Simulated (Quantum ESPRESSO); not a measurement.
Quantum ESPRESSO run on NiAl (P4mm, 2 atoms in the cell): self-consistent single point

Method: LDA (PW92), PseudoDojo standard norm-conserving (LDA) pseudopotentials (plane waves; Quantum ESPRESSO).

This input was run:

```fortran
&control
  calculation = 'scf'
  prefix = 'run'
  outdir = './tmp'
  pseudo_dir = './'
  tprnfor = .true.
  tstress = .true.
/
&system
  ibrav = 0
  celldm(1) = 5.44492457
  nat = 2
  ntyp = 2
  ecutwfc = 100
  occupations = 'smearing'
  smearing = 'fd'
  degauss = 0.0073499
/
&electrons
  conv_thr = 1.0d-10
/
ATOMIC_SPECIES
Al    26.9815  Al.upf
Ni    58.6934  Ni.upf
CELL_PARAMETERS alat
   1.00000000     0.00000000     0.00000000
   0.00000000     1.00000000     0.00000000
   0.00000000     0.00000000     1.00000000
ATOMIC_POSITIONS crystal
Al    0.50000000    0.50000000    0.51735300
Ni    0.00000000    0.00000000    0.00000000
K_POINTS automatic
7 7 7  0 0 0
```

Output (repeated stretches shortened):

```
     Message from routine setup:
     using ibrav=0 with symmetry is DISCOURAGED, use correct ibrav instead
     G-vector sticks info
     --------------------
     sticks:   dense  smooth     PW     G-vecs:    dense   smooth      PW
     Sum         949     949    277                21879    21879    3431

     bravais-lattice index     =            0
     lattice parameter (alat)  =       5.4449  a.u.
     unit-cell volume          =     161.4268 (a.u.)^3
     number of atoms/cell      =            2
     number of atomic types    =            2
     number of electrons       =        21.00
     number of Kohn-Sham states=           15
     kinetic-energy cutoff     =     100.0000  Ry
     charge density cutoff     =     400.0000  Ry
     scf convergence threshold =      1.0E-10
     mixing beta               =       0.7000
     number of iterations used =            8  plain     mixing
     Exchange-correlation= SLA  PW   NOGX NOGC
                           (   1   4   0   0   0   0   0)

     crystal axes: (cart. coord. in units of alat)
               a(1) = (   1.000000   0.000000   0.000000 )
               a(2) = (   0.000000   1.000000   0.000000 )
               a(3) = (   0.000000   0.000000   1.000000 )

     reciprocal axes: (cart. coord. in units 2 pi/alat)
               b(1) = (  1.000000  0.000000  0.000000 )
               b(2) = (  0.000000  1.000000  0.000000 )
               b(3) = (  0.000000  0.000000  1.000000 )

     ./Al.upf
     Pseudo is Norm-conserving + core correction, Zval =  3.0
     Using radial grid of 1854 points,  6 beta functions with:

     ./Ni.upf
     Pseudo is Norm-conserving + core correction, Zval = 18.0
     Using radial grid of 1340 points,  6 beta functions with:

     atomic species   valence    mass     pseudopotential
     Al                3.00    26.98150     Al( 1.00)
     Ni               18.00    58.69340     Ni( 1.00)

      8 Sym. Ops. (no inversion) found

   Cartesian axes

     site n.     atom                  positions (alat units)
         1        Al     tau(   1) = (   0.5000000   0.5000000   0.5173530  )
         2        Ni     tau(   2) = (   0.0000000   0.0000000   0.0000000  )

     number of k points=    40  Fermi-Dirac smearing, width (Ry)=  0.0073
                       cart. coord. in units 2pi/alat
        k(    1) = (   0.0000000   0.0000000   0.0000000), wk =   0.0058309
        k(    2) = (   0.0000000   0.0000000   0.1428571), wk =   0.0116618
        k(    3) = (   0.0000000   0.0000000   0.2857143), wk =   0.0116618
   [... 37 lines left out ...]

     Dense  grid:    21879 G-vectors     FFT dimensions: (  36,  36,  36)

     Initial potential from superposition of free atoms

     starting charge      20.9976, renormalised to      21.0000

     Self-consistent Calculation

     iteration #  1     ecut=   100.00 Ry     beta= 0.70
     Davidson diagonalization with overlap
     ethr =  1.00E-02,  avg # of iterations =  3.8

     total energy              =    -340.02902748 Ry
     estimated scf accuracy    <       0.21417670 Ry

     iteration #  2     ecut=   100.00 Ry     beta= 0.70
     Davidson diagonalization with overlap
     ethr =  1.02E-03,  avg # of iterations =  2.3

     total energy              =    -339.84707557 Ry
     estimated scf accuracy    <       2.43403587 Ry

     iteration #  3     ecut=   100.00 Ry     beta= 0.70
     Davidson diagonalization with overlap
     ethr =  1.02E-03,  avg # of iterations =  2.1

     total energy              =    -340.16262069 Ry
     estimated scf accuracy    <       0.00369002 Ry

   [... 7 blocks of this kind left out ...]

     iteration # 11     ecut=   100.00 Ry     beta= 0.70
     Davidson diagonalization with overlap
     ethr =  9.49E-12,  avg # of iterations =  2.0

     total energy              =    -340.16359583 Ry
     estimated scf accuracy    <          1.3E-10 Ry

     iteration # 12     ecut=   100.00 Ry     beta= 0.70
     Davidson diagonalization with overlap
     ethr =  6.03E-13,  avg # of iterations =  2.3

     End of self-consistent calculation

          k = 0.0000 0.0000 0.0000 (  2777 PWs)   bands (ev):

   -88.6975 -49.5087 -49.5087 -49.5075   2.7026  10.5792  10.5816  12.2677
    12.2702  12.2702  19.2527  19.2527  19.2550  22.0448  22.0451

          k = 0.0000 0.0000 0.1429 (  2729 PWs)   bands (ev):

   -88.6973 -49.5119 -49.5083 -49.5083   3.0767  10.5319  10.6630  12.1175
    12.1175  12.2845  16.7271  19.7378  19.7378  22.0654  24.1024

   [... 38 blocks of this kind left out ...]

     the Fermi energy is    13.9548 ev

!    total energy              =    -340.16359583 Ry
     estimated scf accuracy    <          2.2E-12 Ry
     smearing contrib. (-TS)   =      -0.00146514 Ry
     internal energy E=F+TS    =    -340.16213069 Ry

     The total energy is F=E-TS. E is the sum of the following terms:
     one-electron contribution =    -233.85325055 Ry
     hartree contribution      =     127.83109261 Ry
     xc contribution           =     -44.72300659 Ry
     ewald contribution        =    -189.41696616 Ry

     convergence has been achieved in  12 iterations

     Forces acting on atoms (cartesian axes, Ry/au):

     atom    1 type  1   force =     0.00000000    0.00000000   -0.00992434
     atom    2 type  2   force =     0.00000000    0.00000000    0.00992434

     Total force =     0.014035     Total SCF correction =     0.000000

          total   stress  (Ry/bohr**3)                   (kbar)     P=      -88.73
  -0.00060109   0.00000000   0.00000000          -88.42        0.00        0.00
   0.00000000  -0.00060109   0.00000000            0.00      -88.42        0.00
   0.00000000   0.00000000  -0.00060736            0.00        0.00      -89.35

   JOB DONE.
```

The run converged in 12 iterations.

The starting cell has typed, rounded lattice constants, without a prior relaxation at this level. Its lattice was rescaled by up to half a per cent. One atom was moved a little off its site on purpose. Spin polarisation is off. With a pressure of about -9 GPa the cell is away from its equilibrium volume at this level.

Cost on one core of a shared machine: roughly 30 s.
